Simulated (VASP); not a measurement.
**KBr: energy against strain**

KBr (rock salt, Fm-3m, 35.228 Å³/atom and stress up to 0.01 GPa in the relaxed cell, cube axes along x, y and z) under a strain ε along a cube axis (axis z), the other axes held. PBEsol in VASP (plane waves, PAW), 480 eV, 8×8×8 Γ-centred mesh, Gaussian smearing 0.05 eV; ions are relaxed, or left where forces stay under 0.02 eV/Å, within the symmetry of each cell.

Here s stands for strain and y for E less E0.

```
strain (%)  E less E0 (meV/atom)
----------  --------------------
-3.00                          ?
-1.50                       1.06
-1.00                       0.48
-0.50                       0.13
0.00                        0.00
0.50                        0.07
1.00                        0.33
1.50                        0.77
```

Task: Using a parabola, estimate the missing y at s = -3.00 from the other rows, showing the fit.

Result: Least squares gives y = -0.001 - 0.0879·s + 0.4071·s². Residuals (row less fit): 0.013, -0.014, -0.015, 0.001, 0.013, 0.012, -0.013; standard error 0.016 (degrees of freedom: 4). Twice the quadratic coefficient over the volume, 2 × 0.4071 meV × 10⁴ × 0.1602 / 35.228 Å³, is the elastic constant C11 = 37.0 ± 0.7 GPa (± standard error of the fit, which holds the terms cut off). At the withheld row, y = -0.001 - 0.0879 × (-3.0) + 0.4071 × (-3.0)² = 3.927 meV/atom. The calculation gives 4.38 meV/atom, 0.453 meV/atom above the prediction (10.3 % of the range of y in the table). The row lies outside the fitted rows, so this is an extrapolation. From the scatter of the fitted rows alone, a prediction at this place has a standard error of 0.063 meV/atom, so the miss is 7.2 times that.

A polynomial of degree 3 through the 12 other runs of the series gives 4.35 there, so most of the miss is curvature that the fit leaves out. Rows are the converged runs of the series near zero and its far end, less any whose ions stayed unrelaxed beside relaxed ones; series whose fitted rows scatter by over a few per cent of the range, as at a crossing or softening among them, aren't shown in this form. Most that stay on the fit to the last digits aren't either.
